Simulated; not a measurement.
VN: response to strain

The reference is VN in the rock salt structure (space group Fm-3m, No. 225; a = 4.118 Å; relaxed with 0.1 eV smearing). Axes: x, y, z lie along the cube axes.

Strains are applied to the cell and any free atomic positions relax; under biaxial strain the out-of-plane vector relaxes too.

Method: PBE, PAW, cutoff 420 eV, no spin-orbit coupling, earlier PAW set.

Notes on the quantities. energy relative to the base: free energy F.

```csv
case,energy relative to the base,shortest interatomic distance,space group
base,0 meV/atom,2.059 Å,Fm-3m (No. 225)
"biaxial strain +3.17 %, plane normal [111], relaxed out of plane",+26 meV/atom,2.084 Å,R-3m (No. 166)
isotropic strain −1.30 %,+14 meV/atom,2.032 Å,Fm-3m (No. 225)
isotropic strain −1.28 %,+13 meV/atom,2.033 Å,Fm-3m (No. 225)
uniaxial strain ε_xx = −3.69 %,+27 meV/atom,1.983 Å,I4/mmm (No. 139)
uniaxial strain ε_yy = +2.55 %,+9.7 meV/atom,2.059 Å,I4/mmm (No. 139)
uniaxial strain ε_zz = −0.15 %,0.0 meV/atom,2.056 Å,I4/mmm (No. 139)
tensor shear ε_xz = −1.95 %,+5.1 meV/atom,2.059 Å,Immm (No. 71)
tensor shear ε_yz = +3.35 %,+15 meV/atom,2.059 Å,Immm (No. 71)
tensor shear ε_xy = −1.48 %,+3.0 meV/atom,2.059 Å,Immm (No. 71)
```

No phonon test of stability was made. Seeded moments were not kept for the base. All final runs are without spin polarisation.
